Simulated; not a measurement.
Base system: Ag in the fcc (Cu type) structure (space group Fm-3m, No. 225; relaxed with 0.1 eV smearing).

```
CELL_PARAMETERS angstrom
      0.00000     2.05214     2.05214
      2.05214     0.00000     2.05214
      2.05214     2.05214     0.00000
ATOMIC_POSITIONS crystal
  Ag 0.00000 0.00000 0.00000
```

Cartesian axes are those of the cell as printed.

Computed with r2SCAN (PAW; 500 eV plane waves; scalar-relativistic without spin-orbit coupling).

Strains are applied to the cell and any free atomic positions relax.

One change was made to it. Results:

```tsv
quantity	base	after
energy relative to the base (free energy F)	0 meV/atom	+4.0 meV/atom
```

Question: What was done to the base?
A. tensor shear ε_xy = +2.00 %
B. tensor shear ε_xy = +0.29 %
C. tensor shear ε_xy = +0.86 %
D. tensor shear ε_xy = +1.43 %

Answer: A, tensor shear ε_xy = +2.00 %. For comparison, the energy relative to the base in the other runs: tensor shear ε_xy = +0.29 % gives +0.1 meV/atom; tensor shear ε_xy = +1.43 % gives +2.0 meV/atom; tensor shear ε_xy = +0.86 % gives +0.7 meV/atom.
